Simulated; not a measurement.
A run: CsBr with a change (tensor shear ε_xz = −0.79 %); PBEsol/PAW, scalar-relativistic without spin-orbit coupling.

Input:

Input:
```yaml
crystal:
  lattice:
    - [4.2420326141, 0, -0.0335120577]
    - [0, 4.2420326141, 0]
    - [-0.0335120577, 0, 4.2420326141]
  atoms:
    - { symbol: Cs, position: [0, 0, 0] }
    - { symbol: Br, position: [0.5, 0.5, 0.5] }
basis: { ecutwfc: 420, ecutrho_ratio: 4, xc_grid: 2, fft_grid_basis: typed }
kpoints: { mp_grid: { grid: [8, 8, 8] } }
hamiltonian:
  xc: pbesol
  dispersion: none
  pseudopotentials: { kind: paw }
scf: { occupations: { method: fermi_dirac, width: 0.05 }, convergence: { dr2_threshold: 0.0000000002 } }
relax: { f_tol: 0.005, max_steps: 50 }
output: { forces: true, stress: true }
checkpoint: { write: state.ck, write_every: 1000 }
```

Output (explanatory and most iteration lines left out):

```
Relaxation: its limit of steps is 50 (relax.max_steps)
Pseudopotential: Cs, paw, valence charge 9
Pseudopotential: Br, paw, valence charge 7
Crystal: 2 atoms, lattice volume = 76.330 Å³
Basis set: ecut = 420 eV, 1481 PW (Γ), exchange–correlation on 60×60×60 points (8 copies of the dense FFT grid, shifted against one another)
Bands: 12, of which v1, the nominal top of the filled ones, is band 8 counted from 1 (7 counted from 0)
Symmetry: 8 space group operations
Space group: Cmmm (ITA 65), of the structure as read, at distance tolerance 4.2e-5 Å
k-points: 105 of 512
Functional: x = pbesol(κ = 0.804, μ = 0.12345679012345678), c = pbesol(β = 0.046)
SCF iter   1: F=—  HF=-8325.830707 eV  |F-HF|=—  |Δ(HF+E_count)|=         —  Δρ=1.89e-3  dr2=4.60e-3  ethr=1.77e-3  ⟨swp⟩=8.0  Hψ=8819  notcnv=0
SCF iter   2: F=—  HF=-8325.830383 eV  |F-HF|=—  |Δ(HF+E_count)|=   3.24e-4  Δρ=8.03e-4  dr2=3.35e-4  ethr=2.87e-5  ⟨swp⟩=2.1  Hψ=2924  notcnv=0
SCF 1 converged in 6 iterations: F = -8325.830645 eV  dr2 = 1.88e-10
relax step   1: F+E_penalty+E_count = -8325.83064468 eV  Δ(F+E_penalty+E_count) = +0.000e0 eV  max|allowed force component| = 4.733e-30 eV/Å  Δτ_max = 0.0000 Å  (6 SCF iters, accepted)
SCF converged after 6 iterations
Free energy (F): -8325.830645 eV
Internal energy: -8325.830645 eV  (E = F + TS)
E sigma→0 (E₀):  -8325.830645 eV
Fermi energy:    5.564559 eV
--- Forces (eV/Å), atoms counted from 1 ---
  atom   1  Cs     0.00000000     0.00000000     0.00000000
  atom   2  Br    -0.00000000    -0.00000000    -0.00000000
--- Stress (GPa, compression-positive) ---
        0.008118      -0.000000       0.131761
       -0.000000       0.009478       0.000000
        0.131761       0.000000       0.008118
  P = ⅓ Tr σ = 0.0086 GPa (0.086 kbar)
--- Relaxed structure (1 steps of the walk, 1 accepted, 0 SCFs on fresh bases) ---
  atoms:
    - { symbol: Cs, position: [0.0, 0.0, 0.0] }
    - { symbol: Br, position: [0.4999999999999999, 0.5, 0.4999999999999999] }
```

The cells carry an imposed strain or load. No phonon test of stability was made. The cell was made from CsBr in the CsCl type structure (space group Pm-3m, No. 221) by this change: tensor shear ε_xz = −0.79 %.
